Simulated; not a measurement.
Consider Se vacancy in monolayer 1H WSe2, neutral cell. The step: a nearby Se atom hops onto the vacant site; the atom moves 3.10 Å along (-0.93, 0.00, 0.00) of the unit cell; the moving atom starts with neighbours 2 Se at 3.21; W at 2.53, W at 2.55, W at 2.57 Å and ends with 2 Se at 3.21; W at 2.53, W at 2.55, W at 2.57 Å. DFT values are from the program (plane-wave PAW, 420 eV unless said) in a cell of 48 host sites, spin-restricted, static, with no finite-size correction. The charge state is imposed; whether it is stable for some Fermi level was not computed. Forms of the defect that were not tried may lie lower. For the PBE band: the program found a first-order saddle point.

```
Level                                                           Forward barrier (eV)  Cost of the band or of the saddle's single point
--------------------------------------------------------------  --------------------  ------------------------------------------------
CHGNet universal potential (has no charge state), its own band                  0.86                                                 -
PBE, the Γ point alone, band relaxed                                            2.54             about 2.1 core-hours (a rough figure)
PBE, a 2×2×1 k-point mesh through Γ, same geometries                            2.48                      very roughly 10 core-minutes
r2SCAN at 500 eV, the Γ point alone, same geometries                               …                     around 7 core-minutes (rough)
```

Task: Fill in the missing entries.

Result: 
- r2SCAN at 500 eV, the Γ point alone, same geometries, Forward barrier (eV): 2.80

The program is an electronic-structure code.
